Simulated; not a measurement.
For NbSi2 (P6₂22, No. 180), PBE-D3(BJ) (plane waves, PAW) gives:

```
Item                       Value
------------------  ------------
lattice constant a       4.750 Å
c axis length            6.547 Å
```

What does r²SCAN (PAW) give for the same quantities?


- lattice constant a: 4.796 Å (goes up by 1.0 %)
- lattice parameter c: 6.580 Å (grows by 0.5 %)

Changes are worked out from the printed values.

Unless a cell is named, each level is at its own relaxed cell (PBE-D3(BJ) 14.22, r²SCAN 14.56 Å³/atom).

The program's density-functional and Hartree–Fock values are scalar-relativistic unless marked +SOC, with PAW data made under PBE.
